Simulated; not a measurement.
Start of a relaxation of Pb(S,Se,Te) alloy cell Pb8S3Se3Te2 (rock salt start), prepared with a machine-learned potential:

```xyz
16
Lattice="0.0002 6.2272 6.2272 6.2240 -0.0001 6.2274 6.2240 6.2274 -0.0001" Properties=species:S:1:pos:R:3 pbc="T T T"
Pb    -0.0822     0.0451     0.0000
Pb     3.0657     3.1984     0.0846
Pb     3.1120     0.0841     3.1978
Pb     6.1418     3.1136     3.1588
Pb     0.0823     3.1136     3.0685
Pb     3.1121     6.1431     3.0294
Pb     3.1584     3.0289     6.1426
Pb     6.3063     6.1821     6.2273
Se     3.1120     3.1136     3.1136
S      6.2240     6.2273     3.1136
S      6.2240     3.1136     6.2273
Se     9.3360     6.2273     6.2273
Te     3.1121     6.2272     6.2272
Se     6.2241     9.3409     6.2272
S      6.2241     6.2271     9.3409
Te     9.3361     9.3409     9.3409
```

Computed with PBE (plane waves to 420 eV, PAW). Spin–orbit coupling is left out. Its k-point mesh 4×4×4, Fermi–Dirac width 0.01 eV.

Held fixed: nothing of the cell; free forces relaxed under 0.03 eV/Å.

What does it relax into, and how much energy is released?

The energy falls by 0.022 eV, and the end has space group C2/m, which the start had and the run cannot lower.

```xyz
16
Lattice="0.0001 6.2367 6.2367 6.2410 -0.0029 6.2396 6.2410 6.2396 -0.0029" Properties=species:S:1:pos:R:3 pbc="T T T"
Pb    -0.0615     0.0388     0.0000
Pb     3.0769     3.1861     0.0649
Pb     3.1206     0.0637     3.1849
Pb     6.1795     3.1183     3.1571
Pb     0.0615     3.1184     3.0796
Pb     3.1205     6.1730     3.0518
Pb     3.1641     3.0506     6.1718
Pb     6.3025     6.1979     6.2368
Se     3.1205     3.1184     3.1184
S      6.2410     6.2382     3.1169
S      6.2410     3.1169     6.2382
Se     9.3615     6.2367     6.2367
Te     3.1205     6.2367     6.2367
Se     6.2411     9.3565     6.2353
S      6.2411     6.2353     9.3565
Te     9.3616     9.3551     9.3551
```
